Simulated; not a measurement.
Abridged output:

```
Pseudopotential: In, paw, valence charge 13
Pseudopotential: As, paw, valence charge 15
Crystal: 8 atoms, lattice volume = 238.082 Å³
Basis set: ecut = 500 eV, 5987 PW (Γ), exchange–correlation on 128×128×432 points (64 copies of the dense FFT grid, shifted against one another)
Bands: 64, of which v1, the nominal top of the filled ones, is band 56 counted from 1 (55 counted from 0)
Symmetry: 24 space group operations
k-points: 63 of 676
Functional: x = r2scan, c = r2scan + rvv10(b = 11.95, C = 0.0093); τ floored in thin density (d = 2e-4 eV/Å³)
SCF iter   1: F=—  HF=-41893.885131 eV  |F-HF|=—  |Δ(HF+E_count)|=         —  Δρ=6.13e-3  dr2=5.90e-2  dr2_τ=2.67e-2  ethr=1.77e-3  ⟨swp⟩=6.3  Hψ=15807  notcnv=0
SCF iter   2: F=—  HF=-41893.928297 eV  |F-HF|=—  |Δ(HF+E_count)|=   4.32e-2  Δρ=3.02e-3  dr2=3.55e-2  dr2_τ=3.84e-4  ethr=5.27e-5  ⟨swp⟩=3.0  Hψ=8948  notcnv=0  defer=119
SCF 1 converged in 9 iterations: F = -41893.907600 eV  dr2 = 1.53e-11
SCF converged after 9 iterations
Free energy (F): -41893.907600 eV
Internal energy: -41893.903847 eV  (E = F + TS)
E sigma→0 (E₀):  -41893.905724 eV
Entropy (-TS):   -0.003753 eV (-0.469 meV/atom)
Fermi energy:    7.163923 eV
--- Forces (eV/Å), atoms counted from 1 ---
  atom   1  In     0.00000000     0.00000000    -0.00162899
  atom   2  In    -0.00000000    -0.00000000    -0.00162899
  atom   3  In    -0.00000000    -0.00000000     0.00162899
  atom   4  In     0.00000000     0.00000000     0.00162899
  atom   5  As    -0.00000000     0.00000000     0.00228930
  atom   6  As    -0.00000000    -0.00000000     0.00228930
  atom   7  As     0.00000000    -0.00000000    -0.00228930
  atom   8  As     0.00000000     0.00000000    -0.00228930
--- Stress (GPa, compression-positive) ---
       -0.002263       0.000000       0.000000
        0.000000      -0.002263       0.000000
        0.000000       0.000000       0.017816
  P = ⅓ Tr σ = 0.0044 GPa (0.044 kbar)
```

Q: What was computed, and what are the main results?

A: InAs, 8 atoms in the cell, with r2SCAN+rVV10 (PAW, without spin-orbit coupling). The last SCF converged to F = -41893.907600 eV, or -5236.7384 eV per atom, at a pressure of 0.00 GPa. The total energy compares only with runs of the same code, potentials and settings.

Stability against distortions was not tested. All final runs are without spin polarisation. The cell was made from InSe by this change: Se → As; the result is a hypothetical phase, not in the database extracts checked. InAs changed shape or symmetry markedly on relaxing and may have left the parent's structure type.
